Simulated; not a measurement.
Phonon-limited resistivity of LaTl (Pm-3m) against temperature in μΩ·cm, PBEsol, DFPT electron-phonon coupling, linearised Boltzmann equation, harmonic crystal at a fixed cell.

| T | ρ |
|---|---|
| 50 K | 10.5 |
| 77 K | 17.7 |
| 100 K | 24 |
| 150 K | [?] |
| 200 K | [?] |
| 250 K | 59 |
| 273 K | 63 |
| 300 K | [?] |
| 350 K | 78 |
| 400 K | 86 |

Question: Complete the blanks.

Answer: 
- 150 K, ρ: 36
- 200 K, ρ: 48
- 300 K, ρ: 69

A metal at this level (no band gap). Only scattering by harmonic phonons is included (no impurities, grain boundaries, electron-electron scattering or thermal expansion). Spin-orbit coupling is left out, which matters with elements this heavy. Values near or above 100 μΩ·cm, or paths under about 2 nm, lie near resistivity saturation, where the Boltzmann equation overshoots. The squared frequency of the phonon mode least converged on the k mesh is uncertain by about a quarter. The run warned that the eigensolver left some states short of its tolerance. Halving the electron mesh (24x24x24) moves the resistivity by up to 7 %. Smearing 0.20 eV; phonons on a 4x4x4 q mesh, which this run doesn't test and which matters most at low temperature.

Formula and space group known from diffraction (Crystallography Open Database), not checked to be the room-temperature form: LaTl (Pm-3m).
